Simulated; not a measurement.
## 1T (CdI2-type) TiBr2 (cell taken from a computed entry)

These are PBE (plane waves, PAW) values and carry that method's errors.

Numerical settings: plane-wave cutoff 520 eV, spin-polarised start, scalar-relativistic PAW data made under PBE.

Cell: relaxed at this level.

```
Quantity               Value
-------------------  -------
lattice parameter a  3.740 Å
lattice parameter c  7.385 Å
```

Note: the magnetic order was assumed, not searched for or taken from measurement; the cell comes from a level without a dispersion term, which matters for the spacing of layers, chains or molecules; the relaxation could not lower the start's symmetry, so the cell can be a saddle point above a distorted one; the cell has widely spaced layers and the level no dispersion term, so their spacing and the moduli can rest on weak binding.
